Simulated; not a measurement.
## SrO2 (I4/mmm, No. 139; cell taken from a computed entry): band gap by level of theory

No measured value is used here.

```json
[
 {"level (code)": "LDA", "value (eV)": "…", "cell (Å³/atom)": "13.01"},
 {"level (code)": "r²SCAN+rVV10", "value (eV)": "3.41", "cell (Å³/atom)": "13.71"},
 {"level (code)": "dielectric-dependent PBEsol hybrid", "value (eV)": "5.73", "cell (Å³/atom)": "13.61"},
 {"level (code)": "HSE06", "value (eV)": "4.64", "cell (Å³/atom)": "13.61"},
 {"level (code)": "PBE0", "value (eV)": "…", "cell (Å³/atom)": "13.61"},
 {"level (code)": "r²SCAN0", "value (eV)": "5.73", "cell (Å³/atom)": "13.61"}
]
```

Problem. What belongs in the gaps?

Solution. 
- LDA, value (eV): 2.53
- PBE0, value (eV): 5.40

Computed values are for a static lattice. Levels without +SOC have no spin–orbit coupling; where heavier elements are present it shifts gaps, mostly down, and can invert bands.  Values are at the PBEsol cell; LDA at the level's own relaxed cell; r²SCAN+rVV10 at the level's own relaxed cell. Cutoffs and k meshes differ between the levels. The program's density-functional and Hartree–Fock values are scalar-relativistic unless marked +SOC, with PAW data made under PBE.
